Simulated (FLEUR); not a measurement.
Worked example: self-consistent single point of InH (P6_3mc, 4 atoms in the cell) in FLEUR.

Level of theory: PBEsol, all-electron FLAPW (FLEUR), scalar-relativistic valence with spin-orbit coupling in second variation (FLEUR).

```
CELL_PARAMETERS angstrom
      3.43086     0.00000     0.00000
     -1.71543     2.97121     0.00000
      0.00000     0.00000     6.74451
ATOMIC_POSITIONS crystal
  In 0.33333 0.66667 0.34358
  In 0.66667 0.33333 0.84358
  H  0.33333 0.66667 0.03142
  H  0.66667 0.33333 0.53142
```

Reference input (self-consistent single point, DFT, PBEsol, all-electron FLAPW (FLEUR), scalar-relativistic valence): Kmax = 4.7 1/bohr; GmaxXC = 16.4 1/bohr; xcFunctional = PBEs; jspins = 1; l_soc = F; mode = gauss; fermiSmearingEnergy = 0.00499791 Htr; mesh (inpgen div1-3) = 8 8 4; inpgen gamma flag = true; Gmax = 16.4 1/bohr; numbands = 0; maxIterBroyd = 25. This run's input differs from it in these lines:

```diff
@@ -18,2 +18,3 @@
 &kpt div1=8 div2=8 div3=4 gamma=t /
+&soc 0.0 0.0 /
 &end /
@@ -31,5 +32,5 @@
       <magnetism jspins="1"/>
-      <soc l_soc="F" theta="0.0" phi="0.0" spav="F"/>
+      <soc l_soc="T" theta="0.0" phi="0.0" spav="F"/>
       <expertModes spex="0" secvar="F"/>
-      <geometryOptimization l_f="T" forcealpha="1.0" forcemix="BFGS" epsdisp="0.00001" epsforce="0.00001"/>
+      <geometryOptimization l_f="F" forcealpha="1.0" forcemix="BFGS" epsdisp="0.00001" epsforce="0.00001"/>
       <ldaU l_linMix="F" mixParam="0.05" spinf="1.0"/>
```

Log, with long lists cut:

```
 Iteration:     1   Distance:       6.17577394 me/bohr^3
 Iteration:     2   Distance:       5.60685399 me/bohr^3
 Iteration:     3   Distance:       1.67546052 me/bohr^3
 Iteration:     4   Distance:       1.14924635 me/bohr^3
 Iteration:     5   Distance:       0.76425812 me/bohr^3
   [... 6 lines left out ...]
 Iteration:    12   Distance:       0.00025754 me/bohr^3
 Iteration:    13   Distance:       0.00002101 me/bohr^3
 Iteration:    14   Distance:       0.00003079 me/bohr^3
 Iteration:    15   Distance:       0.00000099 me/bohr^3
 Run finished successfully
 Stop message:
   all done

[file out, last iteration]
             iter=     15
[...]
          total density-effective poten   -1.9440972190E+04
          total charge density-energy d   -3.1528278128E+02
 Updated energy parameters for spin:           1
[...]
 fermi energy and band-weighting factors:
   [... 8 lines left out ...]

[...]
FERMIE:
          first approx. to ef    (T=0)  :   0.196833 htr   (energy of the highest occ. eigenvalue)
          number of occ. states  (T=0)  :       1340
          first approx. to seigv (T=0)  : -12.610305 htr
          sum of weights of occ. states :  28.000000
          sum of semicore charge        :   0.000000 e
          fermi energy=   0.19769 har   work function=  -5.37930 ev
          number of valence electrons=  56.00001
   [... lines left out ...]
     k-point=   20
     k-point=   21
     k-point=   22
     k-point=   23
     k-point=   24
     k-point=   25
     k-point=   26
     k-point=   27
     k-point=   28
     k-point=   29
     k-point=   30
     k-point=   31
     k-point=   32
     k-point=   33
     k-point=   34
     k-point=   35
     k-point=   36
     k-point=   37
     k-point=   38
     k-point=   39
     k-point=   40
     k-point=   41
     k-point=   42
     k-point=
```

The run converged in 15 iterations. The cell has 28 valence electrons, as the sum of weights shows; the 56.00001 printed below it is twice the true number.

The starting cell comes from a database of computed structures (which also holds hypothetical and non-ambient phases and stackings), without a prior relaxation at this level. Values depend on the basis (sphere radii, cutoffs, local orbitals), which need not be converged.

Cost on one core of a shared machine: roughly 4 min.
